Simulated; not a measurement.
Base system: TiAl (space group P4/mmm, No. 123; a = 2.824 Å, c = 4.075 Å; relaxed with 0.1 eV smearing). Axes: x, y, z lie along a, b, c of the conventional cell.

All numbers come from Kohn–Sham DFT with the PBE functional, run with PAW and 420 eV plane waves, scalar-relativistic without spin-orbit coupling, earlier PAW set.

One thing is altered: the cell is stretched by 3.58 % along y with no lateral relaxation, atoms relaxed at fixed cell.

### Question
Predict the stress tensor and what it implies for the stiffness.

### Answer
Stress of the strained cell less that of the base (GPa, compression positive):
```
   -2.0     0.0     0.0
    0.0    -6.2     0.0
    0.0     0.0    -2.8
```

Then −Δσ_ii/ε with ε = 0.0358 gives secant stiffness values (nonlinear terms included at this strain): C22 ≈ 172 GPa, C12 ≈ 55 GPa and C23 ≈ 79 GPa.

As a check, the harmonic strain energy −½ V₀ Δσ:ε is 11 meV/atom; the computed energy rise is 12 meV/atom.

Stability against distortions was not tested. The final runs are not spin-polarised.
